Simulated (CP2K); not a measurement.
**A short convergence ladder for H₄BrN (P-43m, 6 atoms in the cell)**

```
CELL_PARAMETERS angstrom
      4.01210     0.00000     0.00000
      0.00000     4.01210     0.00000
      0.00000     0.00000     4.01210
ATOMIC_POSITIONS crystal
  H  0.14921 0.14921 0.85079
  H  0.14921 0.85079 0.14921
  H  0.85079 0.85079 0.85079
  H  0.85079 0.14921 0.14921
  Br 0.50000 0.50000 0.50000
  N  0.00000 0.00000 0.00000
```

Base method: LDA (Pade form), GPW, DZVP-MOLOPT-SR-GTH basis, GTH-PADE potentials (GTH_POTENTIALS) in CP2K 2026.2.

Base settings: CUTOFF = 450 Ry; REL_CUTOFF = 60 Ry; KPOINTS/SCHEME = MONKHORST-PACK 3 3 3; XC_FUNCTIONAL = PADE; H/BASIS_SET = DZVP-MOLOPT-SR-GTH; H/POTENTIAL = GTH-PADE-q1; Br/BASIS_SET = DZVP-MOLOPT-SR-GTH; Br/POTENTIAL = GTH-PADE-q7; N/BASIS_SET = DZVP-MOLOPT-SR-GTH; N/POTENTIAL = GTH-PADE-q5.

Core times come from one kind of shared machine, to one figure; runs under 30 s give none.

**The size of the supercell around a displaced atom**

On H₄BrN (P-43m, 6 atoms in the cell), and larger cells.

In this ladder: SMEAR/METHOD = FERMI_DIRAC; ELECTRONIC_TEMPERATURE = 580.23 K.

Steps: 1 x 1 x 1 supercell, one H atom moved by 0.02 angstrom along z; 2 x 1 x 1 supercell, one H atom moved by 0.02 angstrom along z; and so on. The k-mesh goes from 3 to 2 points along each doubled axis, which is somewhat denser than in proportion, so the small changes between steps can come from the mesh as well as from the size.

Only quantities that move along the ladder and can be compared are tabulated.

| atoms | largest change of a force by the displacement (eV/Å) | core time / last (rough) |
|---|---|---|
| 6 | 0.4040 | – |
| 12 | 0.4056 | 0.3 |
| 24 | 0.4056 | 0.5 |
| 48 | 0.4074 | 1 |

Smallest size that holds the largest change of a force by the displacement within 0.002 eV/Å: not settled: the last two steps still differ by 0.0018 eV/Å, over half the tolerance, so the ladder does not show it.

On the base run: the starting cell comes from a database of computed structures (which also holds hypothetical and non-ambient phases and stackings), without a prior relaxation at this level. Its lattice was rescaled by up to half a per cent. Values carry the incompleteness of an atom-centred basis.
